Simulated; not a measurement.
**LaC₂ (I4/mmm, No. 139): c axis length by level of theory**

No measured value is used here.

| level (code) | value (Å) |
|---|---|
| LDA | 6.494 |
| PBE-D3(BJ) | 6.541 |
| r²SCAN+rVV10 | (withheld) |

**Question.** Some entries are withheld; supply them.

**Answer.** 
- r²SCAN+rVV10, value (Å): 6.564

Cutoffs differ between the levels. The program's density-functional and Hartree–Fock values are scalar-relativistic unless marked +SOC, with PAW data made under PBE.
